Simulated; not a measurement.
This concerns the energy of the reaction as written. Reaction: 3/2 cell B → cell A. The sign is products less reactants.

Cell A: a sheet of composition As3, 3 atoms, hexagonal cell of 5.13 Å (22.8 Å²), symmetry P6/mmm, 0.0 Å thick under 16 Å of vacuum, in-plane vectors relaxed; planes from bottom to top: As3, all atoms in one plane; a model cell; spin state with PBE: no moments, k-point mesh 12×12×1.
```
As
1.0
    5.12623     0.00000     0.00000
   -2.56311     4.43944     0.00000
    0.00000     0.00000    16.00000
As
3
Direct
  0.50000   0.00000   0.50000
  0.00000   0.50000   0.50000
  0.50000   0.50000   0.50000
```

Cell B: a layer of As (R-3m), 2 atoms, hexagonal cell of 3.78 Å (12.4 Å²), symmetry P-3m1, 1.3 Å thick under 16 Å of vacuum, in-plane vectors held at the crystal's; planes from bottom to top: As × 2; all atoms within 0.5 Å of the crystal's sites, so no reconstruction; spin state with PBE: run without spin, k-point mesh 9×9×1.
```
CELL_PARAMETERS angstrom
      3.78426     0.00000     0.00000
     -1.89213     3.27727     0.00000
      0.00000     0.00000    17.32369
ATOMIC_POSITIONS crystal
  As 0.33333 0.66667 0.53876
  As 0.66667 0.33333 0.46124
```

Plane-wave PAW calculations with the program, its PAW set soft_1, cutoff 420 eV, 500 eV for r2SCAN. The structures are at rest with PBE+D3(BJ), within the held lattices; other levels are single points on them. Neutral cells; Fermi-Dirac smearing of at most 0.05 eV in the solids, energies taken to zero width. The lattices are those relaxed with PBE+D3(BJ), so at other levels the solids can be strained, which adds to the spread. A dispersion term (D3(BJ), or D4 for r2SCAN) was computed beside these levels and is taken off wherever the name lacks it. Static lattices, no vibrational contributions. The cells' k-point meshes differ in density, so the last digit is unsettled. Cell A has symmetry P6/mmm and got no random move, so less symmetric positions, which may lie lower, weren't tried.

Q: What value does r2SCAN+D4 give?

A: 2.14 eV, for 3/2 cell B → cell A.

Q: What do the other levels give, and how wide is the spread?

A: 
| Method | value (eV) | less r2SCAN+D4 |
|---|---|---|
| PBE | 1.81 | -0.33 |
| PBE+D3(BJ) | 1.93 | -0.21 |
| r2SCAN | 2.11 | -0.03 |

The levels span 0.33 eV, from PBE (1.81) to r2SCAN+D4 (2.14).
